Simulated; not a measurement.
# ZnSn(P,As)2: SnZnAsP

A 16-atom cell of ZnSn(P,As)2 started in the chalcopyrite structure, site fractions P 0.500, As 0.500, short-range order 0.00 among the nearest mixed sites of the first mixed sublattice (0 is random, a negative value favours unlike neighbours), space group P2_1 at the end.

These are PBE (plane waves to 420 eV, PAW) values and carry that method's errors. No spin–orbit coupling. Its k-point mesh 4×4×2, Fermi–Dirac width 0.01 eV.

volume per atom: 24.67 Å³
P–Zn bonds (within 1.22 times the sum of covalent radii): 2.404 Å on average, from 2.387 to 2.416 (8)
As–Zn bonds (within 1.22 times the sum of covalent radii): 2.491 Å on average, from 2.486 to 2.504 (8)
As–Sn bonds (within 1.22 times the sum of covalent radii): 2.640 Å on average, from 2.639 to 2.645 (8)
P–Sn bonds (within 1.22 times the sum of covalent radii): 2.563 Å on average, from 2.556 to 2.565 (8)
PBE gap over the mesh and listed points off it: 0.20 eV

```yaml
crystal:
  lattice:
    - [5.81425, 0.00000, -0.00149]
    - [0.00000, 5.81793, 0.00000]
    - [-0.00301, 0.00000, 11.66936]
  atoms:
    - { symbol: Zn, position: [0.99046, 0.00681, 0.00731] }
    - { symbol: Zn, position: [0.49031, 0.50702, 0.49199] }
    - { symbol: Zn, position: [0.00954, 0.50681, 0.24269] }
    - { symbol: Zn, position: [0.50969, 0.00702, 0.75801] }
    - { symbol: Sn, position: [0.00405, 0.99291, 0.49741] }
    - { symbol: Sn, position: [0.50383, 0.49388, 0.00273] }
    - { symbol: Sn, position: [0.49617, 0.99388, 0.24727] }
    - { symbol: Sn, position: [0.99595, 0.49291, 0.75259] }
    - { symbol: As, position: [0.27891, 0.24821, 0.62472] }
    - { symbol: P, position: [0.76789, 0.74836, 0.12495] }
    - { symbol: P, position: [0.75335, 0.22847, 0.88021] }
    - { symbol: P, position: [0.24665, 0.72847, 0.36979] }
    - { symbol: P, position: [0.23211, 0.24836, 0.12505] }
    - { symbol: As, position: [0.72109, 0.74821, 0.62528] }
    - { symbol: As, position: [0.75345, 0.27435, 0.37048] }
    - { symbol: As, position: [0.24655, 0.77435, 0.87952] }
```
